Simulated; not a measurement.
The starting structures come from a database of crystals and need not be the phases stable at ambient conditions.

```yaml
crystal:
  lattice:
    - [4.19870, 0.00000, 0.00000]
    - [0.00000, 4.19870, 0.00000]
    - [2.09935, 2.09935, 2.96893]
  atoms:
    - { symbol: Mg, position: [0.00000, 0.00000, 0.00000] }
    - { symbol: Se, position: [0.75000, 0.25000, 0.50000] }
```

Space group of this cell: F-43m, zinc blende. The cell is taken as given.

Computed with r2SCAN (plane waves, PAW).

The current runs along the normal of the first two printed vectors; no spin-orbit coupling. Scaled by the factor s: all lengths (ions clamped). Meshes 10×10×10 and 8×8 across the current in all rows.

```
s     mean pressure (GPa)  slowest mid-gap decay constant κ (1/Å)
----  -------------------  --------------------------------------
0.98                  3.7                                       ?
1.00                  0.2                                   0.226
1.02                 -2.4                                   0.215
```

Question: Take the slope of the slowest mid-gap decay constant κ against ln s from the two given rows, extrapolate to s = 0.98, and say what the run there gives.

Answer: Slope = (0.215 − 0.226) / ln 1.02 = -0.555 1/Å. The line gives 0.226 + (-0.555) × ln 0.98 = 0.237 1/Å. The run gives 0.236 1/Å, which agrees with the line to within the rounding of the rows and the energy grid on which mid-gap is picked.
